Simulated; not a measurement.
A stack in vacuum: WSe2 (√13×√13) on MoTe2 (√12×√12), twisted by 196.1° (MoTe2 trigonal-prismatic (1H); WSe2 trigonal-prismatic (1H); layers strained to one cell).

Level of theory: PBE+D3(BJ) (plane waves to 420 eV, PAW). Spin–orbit coupling is left out; the runs are not spin-polarised; with elements this heavy it can move edges by tenths of an eV. Its k-point mesh 3×3×1, Fermi–Dirac width 0.01 eV. A dipole correction is on.

### Question
Predict its spacing, binding, gap and band alignment.

### Answer
```
Property                                                                                                           Value
---------------------------------------------------------------------------------------------------  -------------------
gap between facing atomic planes                                                                                  3.42 Å
step of the vacuum level across the stack (top less bottom)                                                     +0.05 eV
in-plane strain of WSe2 against the same sheet relaxed alone                                                      +2.5 %
interaction energy of the frozen layers                                                                     -27.9 meV/Å²
interaction energy without the D3 term at this geometry                                                      +5.5 meV/Å²
PBE gap over the mesh and listed points off it                                                                   1.08 eV
valence and conduction edges under the vacuum level of the lower face                                   4.83 and 3.75 eV
valence and conduction offsets, upper less lower, from the shift of the potential inside the sheets   -0.29 and -0.11 eV
pair of offsets from the separate layers' vacuum levels                                               -0.34 and -0.16 eV
alignment                                                                                            type II (staggered)
```
